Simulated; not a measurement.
**Effective masses and thermopower of ZnO under load (space group I-4m2)**

Here is the system:

```xyz
2
Lattice="0.0000 2.2521 2.3082 2.2521 0.0000 2.3082 2.2521 2.2521 0.0000" Properties=species:S:1:pos:R:3 pbc="T T T"
Zn     0.0000     0.0000     0.0000
O      3.3782     3.3782     3.4623
```

Method: PBEsol with spin-orbit coupling, rigid bands (plane waves, PAW). Condition of this run: biaxial stress xx = yy = 1 GPa (compression positive) (the target of the relaxation). Geometry: cell and atoms relaxed with PBEsol, then loaded as said.

```yaml
band_gap: 0.57 eV
electron conductivity mass (300 K, dilute): 0.135 (x), 0.135 (y), 0.147 (z) mₑ
hole conductivity mass (300 K, dilute): 1.56 (x), 1.56 (y), 1.67 (z) mₑ
effective density of states N_c (300 K): 1.2e18 cm⁻³
effective density of states N_v (300 K): 7.1e19 cm⁻³
density_of_states_mass_electrons: 0.130 mₑ
density_of_states_mass_holes: 2.0 mₑ
Seebeck coefficient, n-type 1e19 cm⁻³, 300 K: -85 μV/K
best n-type power factor at 300 K for τ = 10 fs (best axis; densities from 1e16 to 1e21 cm⁻³ tried, whether or not they can be reached): 1.36 μW/(cm·K²) at 3e18 cm⁻³
Seebeck coefficient, p-type 1e19 cm⁻³, 300 K: 437 μV/K
```

Rigid bands; masses and Seebeck coefficients take one relaxation time τ for all states and one kind of carrier; polarons and phonon drag are left out.

ZnO under load (space group I-4m2) is not the form stable at room temperature and pressure; it is a metastable, high-pressure, high- or low-temperature or hypothetical form.
